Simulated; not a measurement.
Band offsets of CdSe less MgSe at a (111) junction, both in the zinc blende type (MgSe and CdSe held in this type, which need not be the stable form) on the lattice of CdSe, plain interfaces, from a 4/5 superlattice relaxed at PBE. Every level ran on that geometry; hybrids took a coarser mesh for the bulk cells.

Levels used, each named beside its values: PBE (plane waves to 420 eV, PAW); HSE06 (plane waves to 420 eV, PAW); HSE06 with spin-orbit coupling (plane waves to 420 eV, PAW). Geometries and values that name no level are of the first. Values not marked SOC have no spin–orbit coupling; PBE gaps are too small against experiment. PBE's k-point meshes: 6×6×1 for the superlattice, 9×9×3 for the bulk cells; Fermi–Dirac width 0.01 eV. HSE06 ran on meshes of its own (6×6×2, 6×6×1); its edges and gaps are taken over the mesh and over extra points off it, mostly where PBE has its edges.

| level | valence offset (eV) | conduction offset (eV) | alignment |
|---|---|---|---|
| PBE | +0.49 | – | – |
| HSE06 edges, PBE line-up | (withheld) | (withheld) | (withheld) |
| HSE06 | (withheld) | (withheld) | – |
| HSE06+SOC | (withheld) | (withheld) | (withheld) |

Question: What belongs in the gaps?

Answer: 
- HSE06 edges, PBE line-up, valence offset (eV): +0.55
- HSE06 edges, PBE line-up, conduction offset (eV): -1.12
- HSE06 edges, PBE line-up, alignment: type I
- HSE06, valence offset (eV): +0.51
- HSE06, conduction offset (eV): -1.16
- HSE06+SOC, valence offset (eV): +0.58
- HSE06+SOC, conduction offset (eV): -1.16
- HSE06+SOC, alignment: type I

Against the last row, PBE's valence offset differs by -0.09 eV (PBE less that row).
